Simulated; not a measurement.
# HfN, response to strain

The parent structure is HfN in the rock salt structure (space group Fm-3m, No. 225; a = 4.548 Å; relaxed with 0.1 eV smearing). Axes: x, y, z lie along the cube axes.

Strains are applied to the cell and any free atomic positions relax; under biaxial strain the out-of-plane vector relaxes too.

The values are results of PBE (PAW, scalar-relativistic without spin-orbit coupling), not measurements.

Candidates:
(a) biaxial strain +1.50 %, plane normal [001], relaxed out of plane
(b) biaxial strain −1.50 %, plane normal [001], relaxed out of plane
(c) biaxial strain +2.00 %, plane normal [001], relaxed out of plane
(d) biaxial strain −2.50 %, plane normal [001], relaxed out of plane

Order them by out-of-plane strain, lowest first.

(c) biaxial strain +2.00 %, plane normal [001], relaxed out of plane (-0.74 %), (a) biaxial strain +1.50 %, plane normal [001], relaxed out of plane (-0.56 %), (b) biaxial strain −1.50 %, plane normal [001], relaxed out of plane (+0.59 %), (d) biaxial strain −2.50 %, plane normal [001], relaxed out of plane (+0.99 %)

Whether these cells are dynamically stable was not tested. The final runs are not spin-polarised. An odd electron count without spin: HfN.
